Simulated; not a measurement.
Worked calculations on one periodic cell of amorphous Al32O24N16: Al32O24N16, 72 atoms, volume 865.6 Å³, made by a melt-quench on the CHGNet potential and relaxed with DFT. Method: PBE, scalar-relativistic without spin-orbit coupling (plane waves to 420 eV, PAW). Sampling: a 2×2×2 Γ-centred mesh; Fermi-Dirac width 0.02 eV; no spin polarisation. The cell is small and was quenched far faster than a real film, so it is one sample of the glass.

Question: What are its mass density and number density?

Answer: Mass: 32 × 26.982 + 24 × 15.999 + 16 × 14.007 = 1471.5 u. With 1 u/Å³ = 1.66054 g/cm³ the density is 1471.5 × 1.66054 / 865.6 = 2.82 g/cm³; the number density is 72 / 865.6 = 0.0832 atoms/Å³.

Question: Count formal charges (Al +3, O -2, N -3). What does the count lead one to expect at the Fermi level, and what does the calculation give?

Answer: 32 × (+3) + 24 × (-2) + 16 × (-3) = 0. The charges balance, so the anion-derived valence states can be full and a gap can open. The calculation finds a gap of 1.86 eV between the highest filled and lowest empty level on this mesh. The cell has 0 cation-cation bonds.

The cell was scaled and its atoms relaxed again at each volume (the zone centre alone): 787.7 Å³, 7.84 GPa; 865.6 Å³, -0.18 GPa; 891.5 Å³, -1.43 GPa.

Question: Estimate the bulk modulus over this range from B = −dP/d ln V.

Answer: Between the ends: −(-1.43 − 7.84) / ln(891.5/787.7) = 75 GPa, a mean over the range at 0 K with the atoms relaxed. It is an effective value, not the elastic modulus of one fixed network: on compression the energy rises by much less than these pressures imply, a sign that atoms rearranged between the volumes.
